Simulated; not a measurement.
A calculation on SrTiO3 (I4/mcm, No. 140, 10 atoms in the cell; start mp-4651) returned lattice constant a 5.503 Å, lattice parameter c 7.811 Å, cohesive energy 6.61 eV/atom.

Which level of theory produced these numbers?
A. r²SCAN+rVV10
B. PBEsol
C. PBE
D. LDA

A, r²SCAN+rVV10

The others give: LDA 5.432 Å, 7.743 Å, 7.51 eV/atom; PBEsol 5.488 Å, 7.809 Å, 6.82 eV/atom; PBE 5.555 Å, 7.893 Å, 6.39 eV/atom.

Unless a cell is named, each level is at its own relaxed cell (LDA 11.42, PBE 12.18, PBEsol 11.76, r²SCAN+rVV10 11.83 Å³/atom).

Caveats: the relaxation could not lower the start's symmetry, so the cell can be a saddle point above a distorted one (LDA, PBEsol, PBE, r²SCAN+rVV10). The program's density-functional and Hartree–Fock values are scalar-relativistic unless marked +SOC, with PAW data made under PBE.

A start named mp-… is a Materials Project structure, which need not be a measured phase.
